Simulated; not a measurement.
```xyz
12
Lattice="3.0578 0.0000 0.0000 -1.5289 2.6481 0.0000 0.0000 0.0000 30.0088" Properties=species:S:1:pos:R:3 pbc="T T T"
Li     0.0000     0.0000     0.0000
Li     0.0000     1.7654     2.5007
Li     0.0000     0.0000     5.0015
Li     0.0000     1.7654     7.5022
Li     0.0000     0.0000    10.0029
Li     0.0000     1.7654    12.5037
Li     0.0000     0.0000    15.0044
Li     0.0000     3.5309    17.5051
Li     0.0000     0.0000    20.0059
Li     0.0000     3.5309    22.5066
Li     0.0000     0.0000    25.0073
Li     0.0000     3.5309    27.5081
```

Level of theory: PBE (plane waves to 420 eV, PAW). No spin–orbit coupling. Its k-point mesh 27×27×4, Fermi–Dirac width 0.1 eV.

Task: This stack holds a planar fault. Which, and at what energy?

Result: 2 × I1 fault in 2H of Li (in a parent form that need not be the stable one), layers chhhhhchhhhh; about 0 mJ/m² each.
